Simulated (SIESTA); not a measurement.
# Several settings converged on a (001) slab of Na3BrO (cut from a parent of space group no. 221; 10 atoms in the cell)

```xyz
10
Lattice="4.5105 0.0000 0.0000 0.0000 4.5105 0.0000 0.0000 0.0000 20.7657" Properties=species:S:1:pos:R:3 pbc="T T T"
Na     0.0000     2.2552     7.0000
Na     2.2552     0.0000     7.0000
Na     2.2552     2.2552     9.2552
Br     0.0000     0.0000     9.2552
O      2.2552     2.2552     7.0000
Na     0.0000     2.2552    11.5105
Na     2.2552     0.0000    11.5105
Na     2.2552     2.2552    13.7657
Br     0.0000     0.0000    13.7657
O      2.2552     2.2552    11.5105
```

Base method: SIESTA with GGA PBEsol, numerical atomic orbitals DZP, PseudoDojo PBEsol standard norm-conserving potentials (rewritten from UPF to PSML).

Base settings: XC.functional = GGA; XC.authors = PBEsol; potentials = PseudoDojo PBEsol standard; PAO.BasisSize = DZP; PAO.EnergyShift = 0.01 Ry; MeshCutoff = 400 Ry; kgrid.MonkhorstPack = 3 3 1; OccupationFunction = FD; ElectronicTemperature = 232.09 K; MaxSCFIterations = 150.

**The vacuum with a dipole correction**

In this ladder: Slab.DipoleCorrection = vacuum.

The mesh stays at the base's, so the ladder's end is converged at best in this setting alone.

Only quantities that move along the ladder and can be compared are tabulated; forces are left out, as grid noise moves with the cell.

```tsv
vacuum between outermost atoms (Å)	free energy less the last step's (meV/atom)	gap on the mesh (eV)
6.0	-2.45	1.694
8.0	-0.42	1.897
10.0	0.35	1.806
14.0	0.16	1.806
20.0	0.00	1.807
```

Smallest vacuum between outermost atoms (Å) that holds the free energy within 1 meV/atom of the last step, with all finer ones: 8.0; the step before is off by 2.5 meV/atom.

Smallest vacuum between outermost atoms (Å) that holds the gap on the mesh within 0.05 eV of the last step, with all finer ones: 10.0; the step before is off by 0.090 eV.

**The cutoff of the real-space grid**

The mesh stays at the base's, so the ladder's end is converged at best in this setting alone.

Only quantities that move along the ladder and can be compared are tabulated.

| MeshCutoff | free energy less the last step's (meV/atom) | largest difference of a force vector from the last step's (eV/Å) |
|---|---|---|
| 240 Ry (256 Ry used) | -3.48 | 0.051 |
| 280 Ry (299 Ry used) | -3.07 | 0.062 |
| 340 Ry (369 Ry used) | -1.90 | 0.034 |
| 400 Ry (401 Ry used) | -0.84 | 0.024 |
| 480 Ry (489 Ry used) | -0.75 | 0.014 |
| 600 Ry (656 Ry used) | -0.21 | 0.015 |
| 800 Ry (831 Ry used) | 0.00 | 0.000 |

Coarsest MeshCutoff that holds the forces within 0.02 eV/Å: not settled: the last two steps still differ by 0.015 eV/Å, over half the tolerance, so the ladder does not show it.

Coarsest MeshCutoff that holds the free energy within 1 meV/atom of the last step, with all finer ones: 400 Ry (401 Ry used); the step before is off by 1.9 meV/atom.

Two neighbours can agree and both be off: 240 Ry and 280 Ry differ by 0.41 meV/atom in the free energy, yet lie about 3.1 meV/atom from the last step.

On the base run: the starting cell comes from a database of computed structures (which also holds hypothetical and non-ambient phases and stackings), without a prior relaxation at this level. The slab is cut from that crystal, and its faces are unrelaxed. Its lattice was rescaled by up to half a per cent. Spin polarisation is off, though cut faces can carry moments; a gap of a slab can lie between surface states. Values carry the incompleteness of an atom-centred basis.

Left out of this page: 1 run of the series unsound by tests on forces, stress, charge or solver warnings.
